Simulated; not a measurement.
The starting structures come from a database of crystals and need not be the phases stable at ambient conditions.

# Evanescent states of SnPS₃ (R-3, not sure to be the ambient phase, 10 atoms a cell, 23.6 Å³ an atom) along the normal of (101)

These are PBEsol (plane waves, PAW) values and carry that method's errors.

No gap correction and no spin-orbit coupling.

Energies count from the valence-band top; κ is the least over a 6×6 mesh across the current.

| E (eV) | κ (1/Å) | where |
|---|---|---|
| 0.04 | 0.026 | off Γ |
| 0.12 | 0.093 | off Γ |
| 0.20 | 0.117 | off Γ |
| 0.28 | 0.136 | off Γ |
| 0.36 | ___ | off Γ |
| 0.44 | ___ | off Γ |
| 0.52 | ___ | off Γ |
| 0.60 | ___ | off Γ |
| 0.68 | ___ | off Γ |
| 0.76 | ___ | off Γ |
| 0.84 | ___ | off Γ |
| 0.92 | ___ | off Γ |
| 1.00 | ___ | off Γ |
| 1.08 | ___ | off Γ |
| 1.16 | 0.131 | off Γ |
| 1.24 | 0.109 | off Γ |
| 1.32 | 0.080 | off Γ |
| 1.40 | 0.004 | off Γ |

Question: Some entries are withheld; supply them.

Answer: 
- 0.36, κ (1/Å): 0.150
- 0.44, κ (1/Å): 0.162
- 0.52, κ (1/Å): 0.173
- 0.60, κ (1/Å): 0.181
- 0.68, κ (1/Å): 0.189
- 0.76, κ (1/Å): 0.195
- 0.84, κ (1/Å): 0.188
- 0.92, κ (1/Å): 0.176
- 1.00, κ (1/Å): 0.163
- 1.08, κ (1/Å): 0.148
